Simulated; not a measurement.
A relaxation of the atoms of FePt (P4mm, 2 atoms in the cell) with the unnamed code.

Method: PBE (plane waves, PAW; the unnamed code).

The change in words: one atom moved by 0.15 angstrom; relax: default → atoms; relax.f_tol: default → 0.02 eV/Å. Reference geometry:
```yaml
crystal:
  lattice:
    - [2.73360, 0.00000, 0.00000]
    - [0.00000, 2.73360, 0.00000]
    - [0.00000, 0.00000, 3.72855]
  atoms:
    - { symbol: Fe, position: [0.00000, 0.00000, 0.00000], spin: 3.0 }
    - { symbol: Pt, position: [0.50000, 0.50000, 0.50000] }
```
(The spins are starting values, not results.)

Reference input (self-consistent single point, DFT, PBE, plane waves, default PAW files): basis.ecutwfc = 420 eV; kpoints.mp_grid.grid = 12 12 9; hamiltonian.xc = pbe; hamiltonian.pseudopotentials = {kind: paw} (the program's default PAW files); magnetization.spin_polarized = true; scf.occupations.method = gaussian; scf.occupations.width = 0.1 eV. This run's input differs from it in these lines:

```diff
@@ -7,3 +7,3 @@
   atoms:
-    - { symbol: Fe, position: [0.00000000, 0.00000000, 0.00000000], spin: 3.0 }
+    - { symbol: Fe, position: [0.00000000, 0.00000000, 0.04023000], spin: 3.0 }
     - { symbol: Pt, position: [0.50000000, 0.50000000, 0.50000000] }
@@ -20,2 +20,4 @@
   occupations: { method: gaussian, width: 0.1 }
+relax:
+  f_tol: 0.02
 output:
```

Output (repeated stretches shortened):

```
   [... SCF lines of the steps left out ...]
relax step   1: F+E_penalty+E_count = -17003.86063591 eV  Δ(F+E_penalty+E_count) = +0.000e0 eV  max|allowed force component| = 1.330e0 eV/Å  Δτ_max = 0.0000 Å  (11 SCF iters, dr2 threshold 1.00e-5 eV, accepted)
relax step   2: F+E_penalty+E_count = -17003.95566223 eV  Δ(F+E_penalty+E_count) = -9.503e-2 eV  max|allowed force component| = 2.441e-1 eV/Å  Δτ_max = 0.0609 Å  (8 SCF iters, dr2 threshold 1.00e-4 eV, accepted)
relax step   3: F+E_penalty+E_count = -17003.95910449 eV  Δ(F+E_penalty+E_count) = -3.442e-3 eV  max|allowed force component| = 1.886e-3 eV/Å  Δτ_max = 0.0142 Å  (5 SCF iters, dr2 threshold 3.72e-6 eV, accepted)
relax step   4: F+E_penalty+E_count = -17003.95910600 eV  Δ(F+E_penalty+E_count) = -1.513e-6 eV  max|allowed force component| = 1.788e-3 eV/Å  Δτ_max = 0.0000 Å  (4 SCF iters, accepted)
the relaxation is at rest under the 8 symmetry operations that the run kept from its start: a minimum is not shown …
the relaxation's final electronic state is not compared with the one that a single-point calculation of its input finds at the relaxed geometry …
Stability not checked: this state was not tested for a lower state beside it, because too few of the mixer's solves of this state at the end of the SCF gave a …
Magnetization: 3.3114 μB (18.6557 up, 15.3443 down)
   [... lines left out ...]
Absolute magnetization: 3.4870 μB (∫|ρ↑−ρ↓|, with the PAW one-centre terms)
Free energy (F): -17003.959106 eV
Fermi energy:    20.311317 eV
   [... lines left out ...]
  The stress holds the Pulay correction. Without it, at fixed plane waves, as pw.x and ABINIT print it: P = 1.4217 GPa
--- Relaxed structure (4 steps of the walk, 4 accepted, 0 SCFs on fresh bases) ---
  F+E_penalty+E_count = -17003.95910600 eV   max|allowed force component| = 1.788e-3 eV/Å
  atoms:
    - { symbol: Fe, position: [-5.3378850497485634e-18, 0.0, 0.020087381234007193] }
    - { symbol: Pt, position: [0.5, 0.5, 0.5201426187659929] }
```

The run converged. 

Summary of the result:
Free energy E − TS (on the zero of these files): -17003.9591 eV
Fermi level (on the code's own zero): 20.31 eV
Pressure: 1.50 GPa
Largest force (vector length): 0.002 eV/Å
Size of the cell's spin moment: 3.31 μB
Relaxation steps: 4

The starting cell has typed, rounded lattice constants, without a prior relaxation at this level. Its lattice was rescaled by up to half a per cent. For this run, on top of that: one atom moved by 0.15 angstrom. The magnetic order is the one reached from the typed start; others were not searched systematically. The relaxation keeps the symmetry of its start, so its end need not be a minimum. The unnamed code's pressure includes its estimate of the finite-basis (Pulay) stress.

Cost on one core of a shared machine: roughly 60 s.

Keys are those of the unnamed code.
